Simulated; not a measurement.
Structures of equal composition on the (111) surface of silicon (Si plane on top): (√3x√3)R30° Ga adatom at H3; (√3x√3)R30° Ga adatom at T4. The slabs share one bottom face, and each structure is named by its start. These are constructed structures in small cells; real faces may alloy, dewet or reconstruct in larger ones, and not all known structures of the face are among them. Slabs of about 13 Å with all that they carry, Fermi-Dirac smearing of 0.025 eV. Bottom of the slabs: F caps. Relaxed from the named starts with such symmetry as they have, on meshes of like density; energies extrapolated to zero smearing; no spin-orbit coupling, no U. Spin-polarised runs, if any, are marked in brackets, and their order is one that fits the cell; the others ran without spin. Where a second, spin-polarised start was run, the lower counts.

These are r2SCAN, at the PBE geometry (plane waves to 500 eV, PAW) values and carry that method's errors.

Problem. Rank these by energy per 1x1 cell (lowest first), as r2SCAN, at the PBE geometry gives it.

Solution. (√3x√3)R30° Ga adatom at T4 (0.000 eV), (√3x√3)R30° Ga adatom at H3 (0.115 eV)
